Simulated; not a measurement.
The parent structure is AlN in the wurtzite structure (space group P6_3mc, No. 186).

```
AlN
1.0
    3.08878     0.00000     0.00000
   -1.54439     2.67496     0.00000
    0.00000     0.00000     4.94326
Al N
2 2
Cartesian
  0.00000   1.78331   0.00002
  1.54439   0.89165   2.47165
  0.00000   1.78331   1.88830
  1.54439   0.89165   4.35994
```

Cartesian axes are those of the cell as printed.

Level of theory: LDA, scalar-relativistic without spin-orbit coupling.

Now apply this change: the cell is scaled by 1.0300 in all directions; the atoms relax in the strained cell.

Problem. Predict the stress tensor and what it implies for the stiffness.

Solution. Stress of the strained cell less that of the base (GPa, compression positive):
```
 -16.17    0.00    0.00
   0.00  -16.17    0.00
   0.00    0.00  -14.82
```

Then B = −ΔP/(ΔV/V₀) with ΔV/V₀ = 0.0927 gives secant stiffness values (nonlinear terms included at this strain): B (at held cell shape, above the free-shape value) ≈ 170 GPa.

As a check, the harmonic strain energy −½ V₀ Δσ:ε is 45 meV/atom; the computed energy rise is 50 meV/atom.

Whether these cells are dynamically stable was not tested.
